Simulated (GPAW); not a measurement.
**Quick settings and what they miss: FeSi (P2_13, 8 atoms in the cell)**

Self-consistent single point.

```
CELL_PARAMETERS angstrom
      4.44051     0.00000     0.00000
      0.00000     4.44051     0.00000
      0.00000     0.00000     4.44051
ATOMIC_POSITIONS crystal
  Fe 0.86309 0.63691 0.36309
  Fe 0.63691 0.36309 0.86309
  Fe 0.36309 0.86309 0.63691
  Fe 0.13691 0.13691 0.13691
  Si 0.15870 0.34130 0.65870
  Si 0.34130 0.65870 0.15870
  Si 0.65870 0.15870 0.34130
  Si 0.84130 0.84130 0.84130
```

Method: PBE, GPAW PAW datasets PBE (gpaw-data 1.0.1) (plane waves; GPAW).

Base settings: mode = pw; ecut = 850 eV; xc = PBE; kpts = 5 5 5; mesh shift (steps) = 0 0 0; occupations.name = methfessel-paxton; occupations.width = 0.1 eV; occupations.order = 1; nbands = -4; convergence.bands = -2; symmetry.symmorphic = false; symmetry.tolerance = 0.0005.

Tight run (finer mesh or higher cutoff; not a proven limit): ecut: 850 eV → 1190 eV; kpts: 5 5 5 → 7 7 7; convergence.energy: default → 2e-11 eV/electron; convergence.density: default → 2e-07 e/electron; convergence.eigenstates: default → 2e-15. It gave top of the valence band (on the code's own zero) 11.56 eV; gap on the k-point mesh 0.16 eV; pressure 3.77 GPa; largest force (vector length) 0.035 eV/Å.

Quick runs, as changes from the base:
- A: the base itself
- B: ecut: 850 eV → 425 eV; kpts: 5 5 5 → 2 2 2
- C: ecut: 850 eV → 680 eV; xc: PBE → LDA; kpts: 5 5 5 → 6 6 6; convergence.energy: default → 2e-05 eV/electron; convergence.density: default → 0.0002 e/electron; convergence.eigenstates: default → 2e-09; potentials: GPAW PAW datasets LDA (gpaw-data 1.0.1) [LDA (Perdew-Wang 92)]
- D: ecut: 850 eV → 510 eV; kpts: 5 5 5 → 1 1 1; occupations.name: methfessel-paxton → fermi-dirac; occupations.width: 0.1 eV → 0.272 eV; occupations.order: 1 → default; convergence.energy: default → 2e-06 eV/electron; convergence.density: default → 7e-05 e/electron; convergence.eigenstates: default → 2e-10
- E: kpts: 5 5 5 → 4 4 4; kpts_shift: 0 0 0 → 0.5 0.5 0.5; occupations.width: 0.1 eV → 0.136 eV; convergence.energy: default → 2e-06 eV/electron; convergence.density: default → 7e-05 e/electron; convergence.eigenstates: default → 2e-10

Energies are extrapolated to zero smearing width, which holds to low order in the width alone.

Dashes: pressure of B, C, D, not trusted under the cutoff at which GPAW's stress was checked; time of B, D, under 30 s; energy of C, another energy zero; gap of C, no gap found; gap of D, left out as unsure on this mesh or at this smearing.

Gaps are read on each run's own mesh, which may miss the band edges.

† marks runs with another functional, U, potentials or spin treatment: their distance from the tight run is not a convergence error alone.

The count of work is k-points × plane waves × bands × iterations; it is no time. Core times come from one kind of shared machine and are given to one figure; runs under 30 s give none.

The starting cell comes from a database of computed structures (which also holds hypothetical and non-ambient phases and stackings), without a prior relaxation at this level. Its lattice was rescaled by a random factor within 2.5 % of one. Spin polarisation is off. In the base run, with a pressure of about 3 GPa the cell is away from its equilibrium volume at this level.

| run | energy less tight (meV/atom) | pressure less tight (GPa) | largest miss in a force vector (eV/Å) | gap on the mesh less tight (eV) | count of work / tight | core time / tight (rough) |
|---|---|---|---|---|---|---|
| A | 2.2 | -0.27 | 0.001 | 0.019 | 0.12 | 0.2 |
| B | 51.1 | – | 0.028 | 0.030 | 0.013 | – |
| C† | – | – | 0.183 | – | 0.38 | 0.4 |
| D | 455.4 | – | 0.356 | – | 0.0032 | – |
| E | 3.5 | -0.23 | 0.006 | 0.005 | 0.065 | 0.1 |

Among the runs at the tight run's level, the energy misses run from 2.2 to 455.4 meV/atom.
